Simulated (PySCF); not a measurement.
PySCF 2.14.0, B3LYP/def2-svp, df: c1coc(-c2ccco2)c1, 16 atoms. The geometry is a generated start, not checked to be a minimum at this level.

task: energy
method: b3lyp
basis: def2-svp
two-electron scheme: density fitting
mol.max_memory: 300 MB
mf.init_guess: minao (default)
mf.DIIS: CDIIS (default)
mf.diis_space: 8 (default)
mf.conv_tol: 1e-09 (default)
mf.grids.level: 3 (default)
basis functions: 170
grid points: 199960

Machine: one whole node, Arm Neoverse V2, 96 cores on 1 socket, no SMT, 1 L3 cache group.

Run on 32 threads, 1 BLAS thread, it takes 5.1 s from launch to exit:

```bash
OMP_NUM_THREADS=32 OPENBLAS_NUM_THREADS=1 python -u run.py
```

From its output:

```
[INPUT] num. atoms = 16
[INPUT] num. electrons = 70
number of NR cGTOs = 170
basis = def2-svp
method = DFRKS
initial guess = minao
DIIS = <class 'pyscf.scf.diis.CDIIS'>
diis_space = 8
direct_scf = False
max_memory 300 MB (current use 108 MB)
XC functionals = b3lyp
grids dens level: 3
tot grids = 199960
auxbasis = def2-svp-jkfit
max_memory = 300
integrals held in memory: False
...
    CPU time for setting up grids      0.46 sec, wall time      0.19 sec
    CPU time for vxc      4.42 sec, wall time      0.16 sec
    CPU time for cholesky_eri      1.34 sec, wall time      0.38 sec
    CPU time for df vj and vk      2.05 sec, wall time      0.41 sec
init E= -460.385354464687
    CPU time for initialize scf      7.11 sec, wall time      0.81 sec
    CPU time for vxc      5.75 sec, wall time      0.21 sec
    CPU time for df vj and vk      1.19 sec, wall time      0.05 sec
cycle= 1 E= -458.440072600823  delta_E= 1.95  |g|= 0.634  |ddm|=  5.1
    CPU time for cycle= 1      6.96 sec, wall time      0.27 sec
    CPU time for vxc      6.25 sec, wall time      0.24 sec
    CPU time for df vj and vk      0.97 sec, wall time      0.04 sec
cycle= 2 E= -458.359871422441  delta_E= 0.0802  |g|= 0.913  |ddm|= 1.39
    CPU time for cycle= 2      7.26 sec, wall time      0.28 sec
    CPU time for vxc      6.57 sec, wall time      0.25 sec
    CPU time for df vj and vk      1.02 sec, wall time      0.04 sec
cycle= 3 E= -458.524350042274  delta_E= -0.164  |g|= 0.106  |ddm|= 0.788
    CPU time for cycle= 3      7.63 sec, wall time      0.29 sec
    CPU time for vxc      6.99 sec, wall time      0.26 sec
    CPU time for df vj and vk      1.06 sec, wall time      0.04 sec
...
    CPU time for df vj and vk      1.22 sec, wall time      0.05 sec
cycle= 7 E= -458.526947428998  delta_E= -3.63e-06  |g|= 0.000577  |ddm|= 0.00515
    CPU time for cycle= 7      9.33 sec, wall time      0.36 sec
    CPU time for vxc      8.50 sec, wall time      0.32 sec
    CPU time for df vj and vk      1.36 sec, wall time      0.05 sec
cycle= 8 E= -458.526947481006  delta_E= -5.2e-08  |g|= 0.000367  |ddm|= 0.000951
    CPU time for cycle= 8      9.91 sec, wall time      0.38 sec
    CPU time for vxc      9.60 sec, wall time      0.36 sec
    CPU time for df vj and vk      1.45 sec, wall time      0.06 sec
cycle= 9 E= -458.526947514201  delta_E= -3.32e-08  |g|= 2.27e-05  |ddm|= 0.000423
    CPU time for cycle= 9     11.09 sec, wall time      0.42 sec
    CPU time for vxc     10.32 sec, wall time      0.38 sec
    CPU time for df vj and vk      1.48 sec, wall time      0.06 sec
cycle= 10 E= -458.526947514326  delta_E= -1.25e-10  |g|= 7.71e-06  |ddm|= 2.94e-05
    CPU time for cycle= 10     11.83 sec, wall time      0.45 sec
    CPU time for vxc     10.24 sec, wall time      0.38 sec
    CPU time for df vj and vk      1.54 sec, wall time      0.06 sec
    CPU time for scf_cycle    108.36 sec, wall time      4.69 sec
    CPU time for SCF    108.36 sec, wall time      4.69 sec
converged SCF energy = -458.526947514309
SCF converged: True
wall of the SCF part: 4.696 s
```

Wall times, medians of two to five repeats, each run alone on the node (launch to exit). Unless noted, each process is bound to its own block of adjacent cores. The times hold for this build (PyPI wheel: OpenMP (GNU), a bundled serial OpenBLAS 0.3.3 under its C layer, NumPy's threaded OpenBLAS held to generic ARMv8 kernels, libcint, Libxc). Scratch files lie in a memory file system.

### Question
What holds this run back, and which change relieves it on the same cores with the result kept within 1.0 meV/atom in energy?

### Answer
The largest part is exchange-correlation on the grid (vxc), 67 % of the time. The log has 12 such calls, with about 27 cores busy by their CPU and wall times. One change that relieves it (others may too): going from two_electron_scheme = density fitting, mol.max_memory = 300 MB to two_electron_scheme = exact four-centre integrals, mol.max_memory = 4000 MB, the fastest of the measured ones that keep the result: 5.1 s to 2.6 s (2.0× as fast). The largest move is in exchange-correlation on the grid (vxc): 3.4 s to 1.5 s. These two results differ by: energy 0.063 meV/atom. The gain in vxc comes from the higher memory limit, not from the exact integrals: with density fitting kept and mol.max_memory = 1000 MB, vxc also takes 1.5 s, and the whole run 2.9 s.
